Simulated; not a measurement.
The parent structure is KI in the rock salt structure (space group Fm-3m, No. 225; a = 7.182 Å). Axes: x, y, z lie along the cube axes.

Level of theory: plane-wave PAW DFT at the PBE level (unnamed code 420 eV), no spin-orbit coupling.

For the base:

* **Pressure**: 0.0 kbar
* **Electron mass**: 0.34 mₑ (at Γ)
* **Valley order**: Γ 3.86 eV; X along ⟨100⟩ 5.02 eV

It is then changed as follows: uniaxial strain ε_zz = +2.50 %, all other strain components held at zero; the atoms relax in the strained cell.

Problem. What does the calculation give for the pressure after the change?

Solution. The pressure (mean of the normal stresses, compression positive) goes from zero to -2.3 kbar.

Problem. Estimate the effect on the electron mass.

Solution. The electron mass stays 0.34 mₑ (at Γ).

Problem. How does this affect the valley order?

Solution. The valley order (the lowest conduction-band minima on the path, energy above the VBM, named in the base's zone) changes from Γ 3.86 eV; X along ⟨100⟩ 5.02 eV to Γ 3.80 eV; X along [100] 5.04 eV; X along [001] 5.06 eV.

With I present, leaving out spin-orbit coupling can change the band edges. The levels and masses belong to the bands next to the band gap. Effective masses come from finite differences of ±0.01 Å⁻¹. Whether these cells are dynamically stable was not tested.
